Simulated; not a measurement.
Functionals compared on SiH3 on the 1x1 (10-10) surface of wurtzite GaN (cut with top plane Ga + N), one in a 2x1 cell, started at the site 'bridge Ga-Ga-Ga-N-N-N (span 3.3 Å)', in the program (plane waves, PAW). The structure was relaxed with PBE; the other rows are single points on it, each with its references at the same level. Cutoff 420 eV (500 eV for r2SCAN). The points keep PBE's geometry, so the relaxation of a polaron and the settling of charge on one site are left out.

Host crystal: wurtzite GaN, with a band gap (PBE, scalar-relativistic without spin-orbit coupling).

Set-up: 36 atoms, 9.3 Å thick at the start under the adsorbate (thin: gaps and levels are the slab's own); mesh 3x4x1; 0.01 eV smearing; dipole correction on; 16 atoms held, the rest relaxed; no symmetry held; spin-polarised, ending with about 0.5 μB a cell; orders that need a larger cell were not tried, no spin-orbit, no U, no dispersion correction. At the end it is bonded to N. In PBE it is, or lies within 0.03 eV of, the lowest of the starts that converged. These notes are the PBE run's. r2SCAN: The program's check for a lower electronic state was not made. Adsorption energies are against SiH4(g) − ½ H2(g). A negative adsorption energy means that the adsorbate is more stable on the surface than in its reference.

```csv
functional,adsorption energy (eV),rough cost of the single point
PBE,-0.57,–
RPBE,-0.32,around 6 core-minutes (rough)
r2SCAN,-0.66,about 8 core-minutes (a rough figure)
```

The program is a code for electronic structure.
